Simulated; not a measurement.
The band gap in a series of structures.

Cell A: Li3HS (anti-perovskite, Pm-3m), 5 atoms in the cell; this is a structure built by hand that this text hasn't matched to a measured one, k-point mesh 8×8×8 on the run's own vectors.
```xyz
5
Lattice="3.6903 0.0000 0.0000 0.0000 3.6903 0.0000 0.0000 0.0000 3.6903" Properties=species:S:1:pos:R:3 pbc="T T T"
S      1.8451     1.8451     1.8451
H      0.0000     0.0000     0.0000
Li     1.8451     0.0000     0.0000
Li     0.0000     1.8451     0.0000
Li     0.0000     0.0000     1.8451
```

Cell B: Li3HSe (anti-perovskite, Pm-3m), 5 atoms in the cell; this is a structure built by hand that this text hasn't matched to a measured one, k-point mesh 8×8×8 on the run's own vectors.
```
CELL_PARAMETERS angstrom
      3.82883     0.00000     0.00000
      0.00000     3.82883     0.00000
      0.00000     0.00000     3.82883
ATOMIC_POSITIONS crystal
  Se 0.50000 0.50000 0.50000
  H  0.00000 0.00000 0.00000
  Li 0.50000 0.00000 0.00000
  Li 0.00000 0.50000 0.00000
  Li 0.00000 0.00000 0.50000
```

Cell C: Li3TeH (anti-perovskite, Pm-3m), 5 atoms in the cell; this is a structure built by hand that this text hasn't matched to a measured one, k-point mesh 8×8×8 on the run's own vectors.
```
Li3HTe
1.0
    4.07454     0.00000     0.00000
    0.00000     4.07454     0.00000
    0.00000     0.00000     4.07454
Te H Li
1 1 3
Direct
  0.50000   0.50000   0.50000
  0.00000   0.00000   0.00000
  0.50000   0.00000   0.00000
  0.00000   0.50000   0.00000
  0.00000   0.00000   0.50000
```

Plane-wave PAW calculations with the program, its default PAW set, cutoff 420 eV, 500 eV for r2SCAN. The structures are at rest with PBE+D3(BJ); other levels are single points on them. Neutral cells; Fermi-Dirac smearing of at most 0.05 eV in the solids, energies taken to zero width. The lattices are those relaxed with PBE+D3(BJ), so at other levels the solids can be strained, which adds to the spread. Cells are local rest points, mostly with their start's symmetry. Spin-orbit coupling is left out. A dispersion term ran beside these levels; it doesn't touch the electrons. Gaps are highest filled to lowest empty Kohn-Sham level on the run's k-point mesh, states of defects and surfaces included; edges off the mesh make the true gap smaller, and under 0.08 eV counts as none.

### Question
Give the band gap (eV) at the level PBE, cell by cell.

### Answer
```
cell              PBE
----  ---------------
A     4.57 (indirect)
B     3.80 (indirect)
C     2.92 (indirect)
```

With PBE the value is lowest for C and highest for A.

### Question
How do the other levels compare?

### Answer
| system | r2SCAN |
|---|---|
| A | 5.36 (indirect) |
| B | 4.59 (indirect) |
| C | 3.42 (indirect) |

With r2SCAN the value is lowest for C and highest for A.
